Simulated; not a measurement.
Start of a relaxation of (MgO)6/(TiN)6 rock salt (001) superlattice on MgO +1.0%:

```xyz
24
Lattice="3.0378 0.0000 0.0000 0.0000 3.0378 0.0000 0.0000 0.0000 25.3430" Properties=species:S:1:pos:R:3 pbc="T T T"
Mg     0.0000     0.0000     0.0000
O      1.5189     1.5189     0.0000
Mg     1.5189     1.5189     2.1119
O      0.0000     0.0000     2.1119
Mg     0.0000     0.0000     4.2238
O      1.5189     1.5189     4.2238
Mg     1.5189     1.5189     6.3358
O      0.0000     0.0000     6.3358
Mg     0.0000     0.0000     8.4477
O      1.5189     1.5189     8.4477
Mg     1.5189     1.5189    10.5596
O      0.0000     0.0000    10.5596
Ti     0.0000     0.0000    12.6715
N      1.5189     1.5189    12.6715
Ti     1.5189     1.5189    14.7834
N      0.0000     0.0000    14.7834
Ti     0.0000     0.0000    16.8953
N      1.5189     1.5189    16.8953
Ti     1.5189     1.5189    19.0072
N      0.0000     0.0000    19.0072
Ti     0.0000     0.0000    21.1192
N      1.5189     1.5189    21.1192
Ti     1.5189     1.5189    23.2311
N      0.0000     0.0000    23.2311
```

Method: PBE (plane waves to 420 eV, PAW). No spin–orbit coupling; the runs are not spin-polarised. Its k-point mesh 12×12×2, Fermi–Dirac width 0.05 eV.

Held fixed: cell quantities a, b, angles; free forces relaxed under 0.02 eV/Å.

Problem. What does it relax into, and how much energy is released?

Solution. The energy falls by 0.258 eV, and the end has space group P4/nmm, which the start had and the run cannot lower.

```xyz
24
Lattice="3.0378 0.0000 0.0000 0.0000 3.0378 0.0000 0.0000 0.0000 25.4876" Properties=species:S:1:pos:R:3 pbc="T T T"
Mg     0.0000     0.0000     0.0246
O      1.5189     1.5189     0.0281
Mg     1.5189     1.5189     2.1410
O      0.0000     0.0000     2.1395
Mg     0.0000     0.0000     4.2530
O      1.5189     1.5189     4.2540
Mg     1.5189     1.5189     6.3669
O      0.0000     0.0000     6.3659
Mg     0.0000     0.0000     8.4788
O      1.5189     1.5189     8.4803
Mg     1.5189     1.5189    10.5952
O      0.0000     0.0000    10.5917
Ti     0.0000     0.0000    12.8578
N      1.5189     1.5189    12.7464
Ti     1.5189     1.5189    14.8946
N      0.0000     0.0000    14.8828
Ti     0.0000     0.0000    16.9687
N      1.5189     1.5189    17.0158
Ti     1.5189     1.5189    19.1387
N      0.0000     0.0000    19.0916
Ti     0.0000     0.0000    21.2128
N      1.5189     1.5189    21.2246
Ti     1.5189     1.5189    23.2496
N      0.0000     0.0000    23.3610
```
